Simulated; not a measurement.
BP (R3m), r2SCAN with spin-orbit coupling, rigid bands: Condition of this run: biaxial stress in (111) of -16 GPa (compression positive) (the target of the relaxation). band gap 1.19 eV, N_c = 7.60e19 cm⁻³ and N_v = 5.41e18 cm⁻³ at 300 K, conductivity masses of 0.352 mₑ (electrons) and 0.329 mₑ (holes). Take k_BT = 0.02585 eV.

### Question
A film of it is 5 nm thick. Estimate the confinement energies in an infinite well.

### Answer
ħ²π²/(2m t²) = 0.376 eV·nm²/(m/mₑ × t²) gives 42.7 meV for electrons and 45.7 meV for holes, so the gap would widen to about 1.28 eV. Finite barriers and nonparabolic bands lower this, and with several valleys or bands the heaviest mass along the normal sets the lowest level, not this average.

### Question
What thermal injection velocity √(2k_BT/πm) limits a ballistic channel?

### Answer
9.07e6 cm/s for electrons and 9.38e6 cm/s for holes, a ratio of √(m_h/m_e) = 0.967, for dilute carriers.

### Question
Find the intrinsic carrier density and the intrinsic Fermi level.

### Answer
n_i = √(N_c N_v) exp(−E_g/2k_BT) = 2.03e19 × exp(−23.02) = 2.0e9 cm⁻³. The level lies (k_BT/2) ln(N_v/N_c) = -34 meV from mid-gap (positive towards the conduction band). Each 0.1 eV added to the gap lowers n_i by a factor of 6.9.

Rigid, parabolic bands with the computed gap; masses take one relaxation time for all states. Geometry: cell and atoms relaxed with PBEsol.
